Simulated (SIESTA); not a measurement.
A working SIESTA input for Pb2O (P1, 6 atoms in the cell) (DFT, LDA PW92, numerical atomic orbitals TZP, PseudoDojo LDA standard norm-conserving potentials (rewritten from UPF to PSML)):

```
# files in the folder: Pb.psml O.psml (PseudoDojo LDA standard)
SystemName  Pb2O
SystemLabel Pb2O

NumberOfAtoms                6
NumberOfSpecies              2
%block ChemicalSpeciesLabel
  1 82 Pb
  2 8 O
%endblock ChemicalSpeciesLabel
LatticeConstant              1.0 Bohr
%block LatticeVectors
    10.341242758    0.000000000    0.000000000
     0.000000000   10.341242758    0.000000000
     0.000000000    0.000000000   10.341242758
%endblock LatticeVectors
AtomicCoordinatesFormat      ScaledCartesian
%block AtomicCoordinatesAndAtomicSpecies
     7.717865954    7.698021109    2.425983162  1
     7.603729658    2.565279702    8.005207725  1
     2.512373904    2.537896091    2.497286031  1
     2.646272316    7.829292845    7.746335395  1
     0.211985135   -0.060982309    0.077021576  2
     5.160869587    5.283599456    5.101273005  2
%endblock AtomicCoordinatesAndAtomicSpecies

XC.functional                LDA
XC.authors                   PW92
PAO.BasisSize                TZP
PAO.EnergyShift              0.01 Ry
MeshCutoff                   350 Ry
%block kgrid.MonkhorstPack
    3   0   0  0.0
    0   3   0  0.0
    0   0   3  0.0
%endblock kgrid.MonkhorstPack
OccupationFunction           MP
OccupationMPOrder            1
ElectronicTemperature        136.0 meV

MaxSCFIterations             150
SCF.Mixer.Method             Broyden
SCF.Mixer.Weight             0.25
SCF.Mixer.History            8
SCF.DM.Tolerance             1.0E-05
Diag.ParallelOverK           true
WriteForces                  true
Charge.Mulliken              end
```

The run converged in 13 iterations: free energy E − TS -8539.6771 eV; top of the valence band (on the code's own zero) -4.38 eV; gap on the k-point mesh 0.23 eV; pressure -3.48 GPa; largest force (vector length) 0.747 eV/Å. Each of these slips is then made, one at a time:

(1)
```diff
-  1 82 Pb
+  1 83 Pb
```

(2)
```diff
-PAO.EnergyShift              0.01 Ry
+PAO.EnergyShift              0.2 Ry
```

Q: How does each altered input end?

A: 
(1) An atomic number that does not match the species' potential. The program stopped before any SCF iteration.

(2) An energy shift that confines the orbitals too tightly. The run converged in 19 iterations without an error; against the sound input the free energy goes up by 17.8 eV/atom, the pressure goes from -3.48 to -76.20 GPa, the largest force goes from 0.747 to 2.330 eV/Å and the gap on the mesh goes from 0.232 to 0.430 eV.

The starting cell comes from a database of computed structures (which also holds hypothetical and non-ambient phases and stackings), without a prior relaxation at this level. Its atoms were displaced at random from the sites of space group no. 224. Spin-orbit coupling is off. Values carry the incompleteness of an atom-centred basis. In the base run, with a pressure of about -3 GPa the cell is away from its equilibrium volume at this level.

Left out of this page: 3 runs of the series outside the window shown, repeating another row's setting, or not comparable.
